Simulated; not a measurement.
# Be2C: response to strain

Consider Be2C (space group Fm-3m, No. 225; a = 4.3285 Å). Axes: x, y, z lie along the cube axes.

Strains are applied to the cell and any free atomic positions relax; under biaxial strain the out-of-plane vector relaxes too.

Calculations: PBE (plane waves to 420 eV, PAW, no SOC).

| biaxial strain, plane normal [001], relaxed out of plane (%) | band gap (eV) |
|---|---|
| 0 | 1.17 |
| 0.5 | 1.09 |
| 1 | 1.01 |
| 1.5 | ? |
| 2 | 0.86 |
| 2.5 | 0.79 |
| 3 | 0.72 |

Problem. Fit E_g = E₀ + Dε (ε in %) to the rows shown and predict the withheld row.

Solution. Least squares on the printed values gives E₀ = 1.17 eV, D = -150 meV per % of strain (largest residual 0.01 eV); this predicts 0.94 eV, and the run gives 0.93 eV, in agreement.

Stability against distortions was not tested.

The program is a code for electronic structure.
